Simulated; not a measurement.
Ca vacancy + N interstitial in rock-salt CaO: one set of geometries, relaxed with PBE, evaluated (PAW, plane waves to 420 eV, 500 eV under r2SCAN) with PBE, r2SCAN.

Cell and caveats: 64-site cell; 2×2×2 shifted k-points; start: the Ca site; off centre in the vacancy; charged states image-corrected; not converged in cell size; relaxed from one start, so a lower configuration may exist; flagged in the runs: a strain field that reaches the edge of the cell.

```tsv
quantity	PBE	r2SCAN
host gap (eV)	3.66	(withheld)
ε(+1/0) above the VBM (eV), not thermodynamic with PBE	1.50	(withheld)
ε(0/−1) above the VBM (eV), not thermodynamic with PBE	0.81	(withheld)
neutral formation energy against fcc Ca, N2 molecule in a box (eV)	9.69	(withheld)
largest moment on one atom at charge 0 (μB)	0.32	(withheld)
largest moment on one atom at charge −1 (μB)	0.62	(withheld)
```

**Question.** Given the lower rungs, what does r2SCAN give?

**Answer.** 
- host gap (eV), r2SCAN: 4.20
- ε(+1/0) above the VBM (eV), not thermodynamic with PBE, r2SCAN: 1.60
- ε(0/−1) above the VBM (eV), not thermodynamic with PBE, r2SCAN: 0.72
- neutral formation energy against fcc Ca, N2 molecule in a box (eV), r2SCAN: 10.44
- largest moment on one atom at charge 0 (μB), r2SCAN: 0.36
- largest moment on one atom at charge −1 (μB), r2SCAN: 0.68

The program is a quantum-chemistry and plane-wave code.
